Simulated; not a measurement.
The parent structure is KCl in the rock salt structure (space group Fm-3m, No. 225; a = 6.2427 Å). Axes: x, y, z lie along the cube axes.

Level of theory: PBEsol, scalar-relativistic without spin-orbit coupling.

Base values:

| Property | Result |
|---|---|
| Valley order | Γ 5.10 eV; X along ⟨100⟩ 6.37 eV |

Modification: tensile biaxial strain of 0.42 % in the plane normal to [111], as in epitaxy on a mismatched substrate; the out-of-plane cell vector and the atoms relax.

Question: Estimate the effect on the out-of-plane strain and valley order.

Answer: The out-of-plane strain amounts to -0.41 %; the valley order (the lowest conduction-band minima on the path, energy above the VBM, named in the base's zone) changes from Γ 5.10 eV; X along ⟨100⟩ 6.37 eV to Γ 5.08 eV; X along [001] 6.36 eV.

The levels and masses belong to the bands next to the band gap. No phonon test of stability was made.
